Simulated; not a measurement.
# Mg2Si: pressure series

Base system: Mg2Si (space group Fm-3m, No. 225; a = 6.340 Å).

Cell and atoms are relaxed at each pressure.

The values are results of r2SCAN, spin-orbit coupling left out, earlier PAW set, not measurements.

Notes on the quantities. electron mass: principal values (the two light ones at X are equal by symmetry, so 0.19 beside 0.20 is numerical noise); hole mass: degenerate bands, along [100].

```
case                            electron mass                   hole mass  width of the top valence band  band gap  smallest direct gap
-----------------  --------------------------  --------------------------  -----------------------------  --------  -------------------
base               0.19, 0.19, 0.56 mₑ (at X)  0.17, 0.34, 0.34 mₑ (at Γ)                        2.74 eV   0.45 eV              2.49 eV
pressure −2 GPa    0.19, 0.20, 0.56 mₑ (at X)  0.16, 0.34, 0.34 mₑ (at Γ)                        2.65 eV   0.49 eV              2.26 eV
pressure −1 GPa    0.19, 0.20, 0.56 mₑ (at X)  0.17, 0.34, 0.34 mₑ (at Γ)                        2.70 eV   0.47 eV              2.38 eV
pressure 0.9 GPa   0.19, 0.19, 0.56 mₑ (at X)  0.18, 0.34, 0.34 mₑ (at Γ)                        2.77 eV   0.43 eV              2.49 eV
pressure 2.1 GPa   0.19, 0.19, 0.56 mₑ (at X)  0.18, 0.34, 0.34 mₑ (at Γ)                        2.82 eV   0.41 eV              2.49 eV
pressure 4.5 GPa   0.19, 0.19, 0.57 mₑ (at X)  0.19, 0.34, 0.34 mₑ (at Γ)                        2.90 eV   0.37 eV              2.50 eV
pressure 9 GPa     0.18, 0.18, 0.57 mₑ (at X)  0.21, 0.34, 0.34 mₑ (at Γ)                        3.03 eV   0.30 eV              2.50 eV
pressure 15 GPa    0.18, 0.18, 0.57 mₑ (at X)  0.22, 0.34, 0.34 mₑ (at Γ)                        3.18 eV   0.21 eV              2.49 eV
pressure 22.5 GPa  0.17, 0.17, 0.58 mₑ (at X)  0.24, 0.34, 0.34 mₑ (at Γ)                        3.34 eV   0.11 eV              2.47 eV
pressure 30 GPa                             –                           –                              –      zero                    –
```

Load acts through the strain it causes; cell and atoms are relaxed under it. Masses are band curvatures over ±0.01 Å⁻¹ around the edge. Whether these cells are dynamically stable was not tested. Competing high-pressure phases were not computed. All final runs are without spin polarisation. Gaps under 0.05 eV, about the width of the smearing, are given as zero. A zero or small gap of Mg2Si under pressure 9 GPa, Mg2Si under pressure 15 GPa, Mg2Si under pressure 22.5 GPa and Mg2Si under pressure 30 GPa can be the functional's error rather than a property of the material.
